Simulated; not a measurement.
## BN: response to strain

Consider BN in the wurtzite structure (space group P6_3mc, No. 186).

```xyz
4
Lattice="2.5232 0.0000 0.0000 -1.2616 2.1852 0.0000 0.0000 0.0000 4.1751" Properties=species:S:1:pos:R:3 pbc="T T T"
B      0.0000     1.4568     0.0013
B      1.2616     0.7284     2.0888
N      0.0000     1.4568     1.5644
N      1.2616     0.7284     3.6520
```

Strains are applied to the cell and any free atomic positions relax.

Level of theory: LDA, without spin-orbit coupling.

Candidates:
(a) isotropic strain −3.00 %
(b) isotropic strain −0.60 %
(c) isotropic strain −1.20 %
(d) isotropic strain −1.80 %
(e) isotropic strain −2.40 %

Notes on the quantities. energy relative to the base: free energy F.

**Question.** Order them by energy relative to the base, highest first.

**Answer.** (a) isotropic strain −3.00 % (+63 meV/atom), (e) isotropic strain −2.40 % (+40 meV/atom), (d) isotropic strain −1.80 % (+22 meV/atom), (c) isotropic strain −1.20 % (+9.6 meV/atom), (b) isotropic strain −0.60 % (+2.4 meV/atom)

Stability against distortions was not tested.
